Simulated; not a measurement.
**CO on the 1x1 (100) surface of fcc Cu, one in a 2x2 cell, started at the site 'bridge Cu-Cu (span 2.6 Å)'**

The numbers are results of PBE (plane waves to 420 eV, PAW), not measurements.

Model: 18-atom slab, 5.3 Å thick at the start under the adsorbate (thin: gaps and levels are the slab's own), 6x6x1 mesh, Fermi-Dirac 0.1 eV, dipole correction, 8 atoms held, the rest relaxed; start symmetry kept, larger cells not searched; no spin, no spin-orbit, no U, no dispersion correction. At the end it is bonded to 2 Cu. In PBE it is, or lies within 0.03 eV of, the lowest of the starts that converged.

```json
{
 "adsorption energy against CO(g)": "-0.86 eV",
 "work_function_of_the_top_face": "5.13 eV",
 "change_of_the_work_function": "0.59 eV",
 "change_of_the_step_from_the_bottom_to_the_top_vacuum_level_against_the_clean_slab": "0.60 eV",
 "energy_released_by_relaxation": "0.68 eV",
 "height of the binding atom over the mean of the host atoms within 0.3 Å of the top one": "1.585 Å",
 "nearest_host_atoms_of_the_binding_atom": "Cu at 1.98 Å, Cu at 1.98 Å, Cu at 3.32 Å",
 "largest_move_of_a_host_atom": "0.11 Å",
 "cost": "around 22 core-minutes (rough)"
}
```

A negative adsorption energy means that the adsorbate is more stable on the surface than in its reference.
